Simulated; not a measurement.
The structure below was relaxed with the program, PBE, PAW, cutoff 420 eV, no spin-orbit coupling, earlier PAW set, at pressure 9 GPa.

```xyz
4
Lattice="-1.8776 1.8776 4.2003 1.8776 -1.8776 4.2003 1.8776 1.8776 -4.2003" Properties=species:S:1:pos:R:3 pbc="T T T"
Al     0.0000     0.0000     4.2003
Al     0.0000     1.8776     2.1001
Al     1.8776     0.0000     2.1001
Ti     0.0000     0.0000     0.0000
```

Q: Find the space group and the Wyckoff positions.

A: Space group I4/mmm (No. 139); a = 3.755 Å, b = 3.755 Å, c = 8.401 Å, α = 90.00°, β = 90.00°, γ = 90.00°

```tsv
atom	site	symmetry	x	y	z
Al	2b	4/mmm	0.0000	0.0000	0.5000
Al	4d	-4m2	0.0000	0.5000	0.2500
Ti	2a	4/mmm	0.0000	0.0000	0.0000
```

Q: Describe the coordination.

A: The crystal has 8 atoms in its conventional cell. Cell: a = b = 3.7552 Å, c = 8.4005 Å, α = β = γ = 90.00°. Al1 has 4 Ti at 2.655 Å and 8 Al at 2.817 Å (cuboctahedral). Al2 is coordinated by 4 Al at 2.655 Å and 4 Al at 2.817 Å and 4 Ti at 2.817 Å (cuboctahedral). Ti sees 4 Al at 2.655 Å and 8 Al at 2.817 Å and 4 Ti at 3.755 Å. (Neighbours: up to the widest gap in distance over summed covalent radii, below 1.35, at either atom.)

Load acts through the strain it causes; cell and atoms are relaxed under it. Whether these cells are dynamically stable was not tested. Competing high-pressure phases were not computed. All final runs are without spin polarisation. The cell was made from TiAl3 (space group I4/mmm, No. 139) by this change: pressure 9 GPa.
